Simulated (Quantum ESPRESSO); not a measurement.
## A self-consistent single point of ZrO2 (I4mm, 3 atoms in the cell) with Quantum ESPRESSO

Computed with PBE, SSSP 1.1.2 efficiency (PBE) pseudopotentials (plane waves; Quantum ESPRESSO 7.5).

This input was run:

```fortran
&control
   calculation = 'scf'
   prefix = 'pwscf'
   outdir = './out'
   pseudo_dir = './'
   tprnfor = .true.
   tstress = .true.
/
&system
   ibrav = 0
   nat = 3
   ntyp = 2
   ecutwfc = 55
   ecutrho = 440
   occupations = 'smearing'
   smearing = 'fd'
   degauss = 0.000734986
/
&electrons
   conv_thr = 1.0e-11
   mixing_beta = 0.4
/
ATOMIC_SPECIES
Zr    91.2240  Zr_pbe_v1.uspp.F.UPF
O     15.9990  O.pbe-n-kjpaw_psl.0.1.UPF
ATOMIC_POSITIONS angstrom
Zr    0.00000000    0.00000000    0.04999841
O     1.27886250    1.27886250    1.27886250
O     3.83658750    3.83658750    3.83658750
K_POINTS automatic
4 4 4  0 0 0
CELL_PARAMETERS angstrom
   0.00000000     2.55772500     2.55772500
   2.55772500     0.00000000     2.55772500
   2.55772500     2.55772500     0.00000000
```

Output, abridged:

```
     file O.pbe-n-kjpaw_psl.0.1.UPF: wavefunction(s)  2P renormalized
     Message from routine setup:
     using ibrav=0 with symmetry is DISCOURAGED, use correct ibrav instead
     G-vector sticks info
     --------------------
     sticks:   dense  smooth     PW     G-vecs:    dense   smooth      PW
     Sum        1417     703    211                35149    12387    2085

     bravais-lattice index     =            0
     lattice parameter (alat)  =       6.8355  a.u.
     unit-cell volume          =     225.8334 (a.u.)^3
     number of atoms/cell      =            3
     number of atomic types    =            2
     number of electrons       =        24.00
     number of Kohn-Sham states=           16
     kinetic-energy cutoff     =      55.0000  Ry
     charge density cutoff     =     440.0000  Ry
     scf convergence threshold =      1.0E-11
     mixing beta               =       0.4000
     number of iterations used =            8  plain     mixing
     Exchange-correlation= SLA  PW   PBX  PBC
                           (   1   4   3   4   0   0   0)

     crystal axes: (cart. coord. in units of alat)
               a(1) = (   0.000000   0.707107   0.707107 )
               a(2) = (   0.707107   0.000000   0.707107 )
               a(3) = (   0.707107   0.707107   0.000000 )

     reciprocal axes: (cart. coord. in units 2 pi/alat)
               b(1) = ( -0.707107  0.707107  0.707107 )
               b(2) = (  0.707107 -0.707107  0.707107 )
               b(3) = (  0.707107  0.707107 -0.707107 )

     ./Zr_pbe_v1.uspp.F.UPF
     Pseudo is Ultrasoft + core correction, Zval = 12.0
     Using radial grid of  887 points,  6 beta functions with:
     Q(r) pseudized with  6 coefficients,  rinner =    1.200   1.200   1.200
                                                       1.200   1.200

     ./O.pbe-n-kjpaw_psl.0.1.UPF
     Pseudo is Projector augmented-wave + core cor, Zval =  6.0
     Shape of augmentation charge: BESSEL
     Using radial grid of 1095 points,  4 beta functions with:
     Q(r) pseudized with 0 coefficients

     atomic species   valence    mass     pseudopotential
     Zr               12.00    91.22400     Zr( 1.00)
     O                 6.00    15.99900     O ( 1.00)

      8 Sym. Ops. (no inversion) found

   Cartesian axes

     site n.     atom                  positions (alat units)
         1        Zr     tau(   1) = (   0.0000000   0.0000000   0.0138225  )
         2        O      tau(   2) = (   0.3535534   0.3535534   0.3535534  )
         3        O      tau(   3) = (   1.0606602   1.0606602   1.0606602  )

     number of k points=    13  Fermi-Dirac smearing, width (Ry)=  0.0007
                       cart. coord. in units 2pi/alat
        k(    1) = (   0.0000000   0.0000000   0.0000000), wk =   0.0312500
        k(    2) = (   0.1767767   0.1767767  -0.1767767), wk =   0.2500000
        k(    3) = (  -0.3535534  -0.3535534   0.3535534), wk =   0.1250000
   [... 10 lines left out ...]

     Dense  grid:    35149 G-vectors     FFT dimensions: (  45,  45,  45)

     Smooth grid:    12387 G-vectors     FFT dimensions: (  36,  36,  36)

     Initial potential from superposition of free atoms

     starting charge      23.9978, renormalised to      24.0000

     negative rho (up, down):  6.192E-02 0.000E+00

     Self-consistent Calculation

     iteration #  1     ecut=    55.00 Ry     beta= 0.40
     Davidson diagonalization with overlap
     ethr =  1.00E-02,  avg # of iterations =  2.0

     negative rho (up, down):  6.347E-02 0.000E+00

     total energy              =    -182.62227045 Ry
     estimated scf accuracy    <       1.12373242 Ry

     iteration #  2     ecut=    55.00 Ry     beta= 0.40
     Davidson diagonalization with overlap
     ethr =  4.68E-03,  avg # of iterations =  3.0

     negative rho (up, down):  6.458E-02 0.000E+00

     total energy              =    -182.92551043 Ry
     estimated scf accuracy    <       0.09419988 Ry

     iteration #  3     ecut=    55.00 Ry     beta= 0.40
     Davidson diagonalization with overlap
     ethr =  3.92E-04,  avg # of iterations =  2.5

     negative rho (up, down):  6.706E-02 0.000E+00

     total energy              =    -182.93810357 Ry
     estimated scf accuracy    <       0.01138637 Ry

   [... 9 blocks of this kind left out ...]

     iteration # 13     ecut=    55.00 Ry     beta= 0.40
     Davidson diagonalization with overlap
     ethr =  1.00E-13,  avg # of iterations =  2.2

     negative rho (up, down):  6.655E-02 0.000E+00

     total energy              =    -182.93975738 Ry
     estimated scf accuracy    <          1.2E-11 Ry

     iteration # 14     ecut=    55.00 Ry     beta= 0.40
     Davidson diagonalization with overlap
     ethr =  1.00E-13,  avg # of iterations =  1.8

     negative rho (up, down):  6.655E-02 0.000E+00

     End of self-consistent calculation

          k = 0.0000 0.0000 0.0000 (  1471 PWs)   bands (ev):

   -36.1424 -13.9634 -13.9623 -13.9623  -6.1066  -3.6130   6.8795   6.8795
     6.8830  11.4540  11.4870  11.4870  15.3361  15.3912  18.4803  21.1947

          k = 0.1768 0.1768-0.1768 (  1546 PWs)   bands (ev):

   -36.1209 -14.3002 -13.9962 -13.9952  -5.4475  -4.0327   7.3733   7.3878
     8.2614  10.3780  10.7304  10.7342  16.0161  16.0348  18.7254  20.5736

   [... 11 blocks of this kind left out ...]

     the Fermi energy is    14.1025 ev

!    total energy              =    -182.93975738 Ry
     estimated scf accuracy    <          5.9E-14 Ry
     smearing contrib. (-TS)   =       0.00000000 Ry
     internal energy E=F+TS    =    -182.93975738 Ry

     The total energy is F=E-TS. E is the sum of the following terms:
     one-electron contribution =     -23.88935450 Ry
     hartree contribution      =      27.24351204 Ry
     xc contribution           =     -32.83961347 Ry
     ewald contribution        =    -134.43108071 Ry
     one-center paw contrib.   =     -19.02322074 Ry

     convergence has been achieved in  14 iterations

     negative rho (up, down):  6.655E-02 0.000E+00

     Forces acting on atoms (cartesian axes, Ry/au):

     atom    1 type  1   force =    -0.00000000    0.00000000   -0.00811950
     atom    2 type  2   force =     0.00000000    0.00000000    0.00405975
     atom    3 type  2   force =     0.00000000    0.00000000    0.00405975

     Total force =     0.009944     Total SCF correction =     0.000000

     negative rho (up, down):  6.655E-02 0.000E+00
          total   stress  (Ry/bohr**3)                   (kbar)     P=       -1.50
  -0.00001012   0.00000000  -0.00000000           -1.49        0.00       -0.00
   0.00000000  -0.00001012   0.00000000            0.00       -1.49        0.00
  -0.00000000   0.00000000  -0.00001044           -0.00        0.00       -1.54

   JOB DONE.
```

The run converged in 14 iterations.

The starting cell has typed, rounded lattice constants, without a prior relaxation at this level. Its lattice was rescaled by up to half a per cent. The structure is cubic fluorite-type ZrO2, the high-temperature phase, with the Zr atom moved 0.05 Å off its site along z on purpose. That shift alone lowers the symmetry to I4mm, which is not a separate phase of ZrO2.
